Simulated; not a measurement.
```xyz
24
Lattice="3.4048 0.0000 0.0000 0.0000 3.4048 0.0000 0.0000 0.0000 28.6304" Properties=species:S:1:pos:R:3 pbc="T T T"
Ca     0.0000     0.0000    -0.0429
O      1.7024     1.7024     0.0092
Ca     1.7024     1.7024     2.4021
O      0.0000     0.0000     2.3975
Ca     0.0000     0.0000     4.8181
O      1.7024     1.7024     4.8196
Ca     1.7024     1.7024     7.2380
O      0.0000     0.0000     7.2366
Ca     0.0000     0.0000     9.6540
O      1.7024     1.7024     9.6586
Ca     1.7024     1.7024    12.0991
O      0.0000     0.0000    12.0469
Cd     0.0000     0.0000    14.4578
O      1.7024     1.7024    14.4587
Cd     1.7024     1.7024    16.8072
O      0.0000     0.0000    16.8024
Cd     0.0000     0.0000    19.1634
O      1.7024     1.7024    19.1644
Cd     1.7024     1.7024    21.5232
O      0.0000     0.0000    21.5222
Cd     0.0000     0.0000    23.8793
O      1.7024     1.7024    23.8842
Cd     1.7024     1.7024    26.2288
O      0.0000     0.0000    26.2279
```

Calculation: PBE (plane waves to 420 eV, PAW). Scalar-relativistic, without spin–orbit coupling; PBE gaps are too small against experiment. Its k-point mesh 9×9×1, Fermi–Dirac width 0.01 eV.

Task: This cell holds two materials in layers. Name them, and give its gap.

Result: A (001) superlattice of 6 layers of CaO and 6 of CdO (both in the rock salt type), in-plane lattice that of CdO strained by +1 %; the cell holds Ca6O12Cd6.
The strain of bulk CaO held on this lattice, in plane and along the normal comes out as -0.33 %, then +0.18 % and the strain of bulk CdO held on this lattice, in plane and along the normal is +1.00 %, then -1.05 %. The PBE gap of the superlattice over the mesh and listed points off it is 0.31 eV.
